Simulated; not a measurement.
```xyz
3
Lattice="3.5602 0.0000 0.0000 -1.7801 3.0832 0.0000 0.0000 0.0000 5.5124" Properties=species:S:1:pos:R:3 pbc="T T T"
Zr     0.0000     0.0000     0.0000
S      0.0000     2.0555     1.4729
S      1.7801     1.0277     4.0395
```

No spin polarisation.

Level of theory: PBEsol-D3(BJ), PAW, 420 eV (no spin-orbit coupling). Γ-centred 11×11×6 mesh, Fermi–Dirac width 0.05 eV.

Task: Predict the smallest direct gap, hole mass and pressure.

Result: Smallest direct gap: 1.16 eV
Hole mass: 0.17 mₑ along c, 1.8 mₑ across (at Γ)
Pressure (mean of the normal stresses, compression positive): 0.82 GPa

The cells carry an imposed strain or load. Masses are band curvatures over ±0.01 Å⁻¹ around the edge. Whether these cells are dynamically stable was not tested. The cell was made from ZrS2 in the CdI2 type structure (space group P-3m1, No. 164; layered, stacked along the Cartesian z axis) by this change: isotropic strain −0.50 %. The zero or small gap of ZrS2 can change with the level of theory.
